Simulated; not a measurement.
CO on the 1x1 (0001) surface of hexagonal WC (cut with top plane W), one in a 2x2 cell, energies for each (29.6 Å²). Energies are against CO(g), without zero-point or thermal terms; each row is named by its start.

The numbers are results of PBE (plane waves to 420 eV, PAW), not measurements.

Model: 30-atom slab, 8.4 Å thick at the start under the adsorbate (thin: gaps and levels are the slab's own), 6x6x1 mesh, Fermi-Dirac 0.1 eV, dipole correction, 12 atoms held, the rest relaxed; each run with such symmetry as its start has; no spin, no spin-orbit, no U, no dispersion correction.

A negative adsorption energy means that the adsorbate is more stable on the surface than in its reference. Heights count from the host atoms within 0.3 Å of the top one.

| starting site | E_ads (eV) | height (Å) | nearest host atom (Å) | bonded to | Δ work function (eV) | lateral drift (Å) |
|---|---|---|---|---|---|---|
| top W | … | 2.10 | W 2.06 | W | 0.64 | 0.0 |
| over C at depth 1.4 Å | -1.55 | 1.41 | W 2.22 | 3 W | … | 0.0 |
| hollow W-W-W | … | 1.53 | W 2.27 | 3 W | 0.57 | 0.0 |
| bridge W-W (span 2.9 Å) | -1.55 | 1.41 | W 2.21 | 3 W | 0.92 | 0.8 |

Task: Fill in the missing entries.

Result: 
- top W, E_ads (eV): -1.78
- over C at depth 1.4 Å, Δ work function (eV): 0.91
- hollow W-W-W, E_ads (eV): -1.32
